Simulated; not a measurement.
Start of a relaxation of bcc Mo (1 1 1) on zinc-blende InSb (1 1 1) (film strained to the substrate, started from cuts of the bulks and a machine-learned relaxation; slabs In4Sb4 and Mo10, which can lie off the formulas), prepared with a machine-learned potential:

```yaml
crystal:
  lattice:
    - [4.69342, 0.00000, 0.04282]
    - [2.34671, 4.06463, 0.10473]
    - [0.06170, 1.58705, 23.33321]
  atoms:
    - { symbol: In, position: [0.40593, 0.51081, 0.00382] }
    - { symbol: In, position: [0.52088, 0.73372, 0.18828] }
    - { symbol: In, position: [0.85153, 0.01148, 0.35512] }
    - { symbol: In, position: [0.56613, 0.16398, 0.50763] }
    - { symbol: Sb, position: [0.74797, 0.79417, 0.07154] }
    - { symbol: Sb, position: [0.86430, 0.04646, 0.23247] }
    - { symbol: Sb, position: [0.19322, 0.32251, 0.39959] }
    - { symbol: Sb, position: [0.95127, 0.43660, 0.58651] }
    - { symbol: Mo, position: [0.32704, 0.71723, 0.66062] }
    - { symbol: Mo, position: [0.63249, 0.07681, 0.63256] }
    - { symbol: Mo, position: [0.68374, 0.00514, 0.73808] }
    - { symbol: Mo, position: [0.99981, 0.36245, 0.70315] }
    - { symbol: Mo, position: [0.03320, 0.29923, 0.81200] }
    - { symbol: Mo, position: [0.35485, 0.65549, 0.77436] }
    - { symbol: Mo, position: [0.38390, 0.58813, 0.88454] }
    - { symbol: Mo, position: [0.70500, 0.95055, 0.84831] }
    - { symbol: Mo, position: [0.73090, 0.87149, 0.95276] }
    - { symbol: Mo, position: [0.05469, 0.23769, 0.92449] }
```

These are PBE (plane waves to 420 eV, PAW) values and carry that method's errors. Spin–orbit coupling is left out; the runs are not spin-polarised. Its k-point mesh 8×8×1, Fermi–Dirac width 0.05 eV.

Held fixed: cell quantities a, b, gamma; free forces relaxed under 0.04 eV/Å.

### Question
What does it relax into, and how much energy is released?

### Answer
The energy falls by 0.681 eV, and the end has space group P1.

```yaml
crystal:
  lattice:
    - [4.68673, -0.00884, 0.25415]
    - [2.33789, 4.05298, 0.38316]
    - [1.10929, 2.57594, 23.33114]
  atoms:
    - { symbol: In, position: [0.30981, 0.47707, 0.01150] }
    - { symbol: In, position: [0.66254, 0.60816, 0.19987] }
    - { symbol: In, position: [0.98307, 0.78256, 0.36728] }
    - { symbol: In, position: [0.64828, 0.32732, 0.49255] }
    - { symbol: Sb, position: [0.64100, 0.74963, 0.07324] }
    - { symbol: Sb, position: [0.99600, 0.90196, 0.23994] }
    - { symbol: Sb, position: [0.31563, 0.06393, 0.41997] }
    - { symbol: Sb, position: [0.98170, 0.57422, 0.57747] }
    - { symbol: Mo, position: [0.31501, 0.83123, 0.65431] }
    - { symbol: Mo, position: [0.64796, 0.19570, 0.62312] }
    - { symbol: Mo, position: [0.64740, 0.08747, 0.73188] }
    - { symbol: Mo, position: [0.98099, 0.45577, 0.69640] }
    - { symbol: Mo, position: [0.98046, 0.34132, 0.81132] }
    - { symbol: Mo, position: [0.31357, 0.71767, 0.76837] }
    - { symbol: Mo, position: [0.31265, 0.59913, 0.88668] }
    - { symbol: Mo, position: [0.64630, 0.97358, 0.84593] }
    - { symbol: Mo, position: [0.64585, 0.86626, 0.95388] }
    - { symbol: Mo, position: [0.97863, 0.23095, 0.92212] }
```
